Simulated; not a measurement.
## Amorphous Si$_{18}$B$_{8}$C$_{12}$N$_{26}$

A CHGNet melt-quench gave the starting glass, which DFT then relaxed. N atoms were pushed apart under 1.9 Å during the dynamics, to hinder bonds among them. The hot cell was widened where its pressure passed 15 GPa, then brought back towards the set density. It is the lowest in DFT energy of 2 quenches. It is a model cell: composition and starting density were chosen by hand, and all elements were melted together. No dispersion term was used.

Methods: PBE, scalar-relativistic without spin-orbit coupling; r2SCAN, scalar-relativistic without spin-orbit coupling; HSE06, scalar-relativistic without spin-orbit coupling. Geometry, pressure, stress and energy are those of the PBE run. Its sampling: a 2×2×2 Γ-centred mesh; Fermi-Dirac width 0.02 eV; no spin polarisation. Other functionals are single points at the zone centre (r2SCAN at 500 eV; exact exchange cut at the cell's faces), free to take moments where seeds were set. So small a gap is comparable with the bands' dispersion over the mesh, so it is a value of this cell and mesh.

```yaml
number_of_atoms_in_the_cell: 64
Density (held, not predicted): 2.20 g/cm³
volume_per_atom: 12.98 Å³
Pressure on a 2×2×2 Γ-centred mesh: -6.41 GPa
Largest force and stress component on that mesh (the relaxation ran on the zone centre alone): 0.37 eV/Å and 6.5 GPa
Gap on a 2×2×2 Γ-centred mesh (PBE): 0.23 eV
Gap at the zone centre (PBE): 0.41 eV
Level spacing at the Fermi energy at the zone centre (r2SCAN, a state with unpaired spins): 0.34 eV
Level spacing at the Fermi energy at the zone centre (HSE06, a state with unpaired spins): 0.58 eV
```

Neighbours within Si-Si 2.60 Å, Si-B 2.28 Å, Si-C 2.19 Å, Si-N 2.14 Å, B-B 1.97 Å, B-C 1.87 Å, B-N 1.80 Å, C-C 1.78 Å, C-N 1.70 Å, N-N 1.70 Å count as bonded. Two cations that share two anions don't count as bonded, nor two that share one unless they lie closer than Si-Si 2.38 Å, Si-B 2.09 Å, Si-C 2.00 Å, B-B 1.80 Å, B-C 1.71 Å, C-C 1.63 Å.

| Item | Value |
|---|---|
| Mean coordination of Si | 3.78 (1 with 2, 2 with 3, 15 with 4) |
| Mean coordination of B | 3.00 (1 with 2, 6 with 3, 1 with 4) |
| Mean coordination of C | 3.08 (11 with 3, 1 with 4) |
| Mean coordination of N | 2.96 (3 with 2, 21 with 3, 2 with 4) |
| Mean Si-N bond | 1.800 Å (spread 0.064 Å, 50 counted) |
| Mean B-N bond | 1.510 Å (spread 0.045 Å, 18 counted) |

Its density started from a set value of 2.20 g/cm³. The quench (nominally 500 K/ps over its main leg) was far faster than any real one, so the model tends to hold more defects than a real film. One small periodic cell is one sample of the glass; other quenches scatter about these values. The volume was held where the preparation left it and the shape relaxed, at a PBE pressure of -6.4 GPa (tension). Stress components on the final sampling reach 6.5 GPa. On a 2×2×2 Γ-centred mesh force components of up to 0.37 eV/Å stay, since the relaxation ran on the zone centre alone.
